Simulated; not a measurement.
Start of a relaxation of (CaSe)7/(CdSe)7 rock salt (110) superlattice on CaSe (CdSe held in this type, which need not be the stable form):

```
CELL_PARAMETERS angstrom
      4.21250     0.00000     0.00000
      0.00000     5.95722     0.00000
      0.00000     0.00000    28.60436
ATOMIC_POSITIONS crystal
  Ca 0.00000 0.00000 0.00000
  Se 0.00000 0.50000 0.00000
  Ca 0.50000 0.50000 0.07363
  Se 0.50000 0.00000 0.07363
  Ca 0.00000 0.00000 0.14727
  Se 0.00000 0.50000 0.14727
  Ca 0.50000 0.50000 0.22090
  Se 0.50000 0.00000 0.22090
  Ca 0.00000 0.00000 0.29454
  Se 0.00000 0.50000 0.29454
  Ca 0.50000 0.50000 0.36817
  Se 0.50000 0.00000 0.36817
  Ca 0.00000 0.00000 0.44180
  Se 0.00000 0.50000 0.44180
  Cd 0.50000 0.50000 0.51323
  Se 0.50000 0.00000 0.51323
  Cd 0.00000 0.00000 0.58246
  Se 0.00000 0.50000 0.58246
  Cd 0.50000 0.50000 0.65168
  Se 0.50000 0.00000 0.65168
  Cd 0.00000 0.00000 0.72090
  Se 0.00000 0.50000 0.72090
  Cd 0.50000 0.50000 0.79012
  Se 0.50000 0.00000 0.79012
  Cd 0.00000 0.00000 0.85935
  Se 0.00000 0.50000 0.85935
  Cd 0.50000 0.50000 0.92857
  Se 0.50000 0.00000 0.92857
```

Computed with PBE (plane waves to 420 eV, PAW). Scalar-relativistic, without spin–orbit coupling. Its k-point mesh 7×5×1, Fermi–Dirac width 0.01 eV.

Held fixed: cell quantities a, b, angles; free forces relaxed under 0.02 eV/Å.

What does it relax into, and how much energy is released?

The energy falls by 0.030 eV, and the end has space group Pmmm, which the start had and the run cannot lower.

```
CELL_PARAMETERS angstrom
      4.21250     0.00000     0.00000
      0.00000     5.95722     0.00000
      0.00000     0.00000    28.51591
ATOMIC_POSITIONS crystal
  Ca 0.00000 0.00000 0.99905
  Se 0.00000 0.50000 0.99880
  Ca 0.50000 0.50000 0.07321
  Se 0.50000 0.00000 0.07318
  Ca 0.00000 0.00000 0.14698
  Se 0.00000 0.50000 0.14701
  Ca 0.50000 0.50000 0.22090
  Se 0.50000 0.00000 0.22090
  Ca 0.00000 0.00000 0.29482
  Se 0.00000 0.50000 0.29480
  Ca 0.50000 0.50000 0.36859
  Se 0.50000 0.00000 0.36863
  Ca 0.00000 0.00000 0.44276
  Se 0.00000 0.50000 0.44300
  Cd 0.50000 0.50000 0.51290
  Se 0.50000 0.00000 0.51576
  Cd 0.00000 0.00000 0.58309
  Se 0.00000 0.50000 0.58192
  Cd 0.50000 0.50000 0.65162
  Se 0.50000 0.00000 0.65201
  Cd 0.00000 0.00000 0.72090
  Se 0.00000 0.50000 0.72090
  Cd 0.50000 0.50000 0.79018
  Se 0.50000 0.00000 0.78979
  Cd 0.00000 0.00000 0.85871
  Se 0.00000 0.50000 0.85989
  Cd 0.50000 0.50000 0.92890
  Se 0.50000 0.00000 0.92604
```
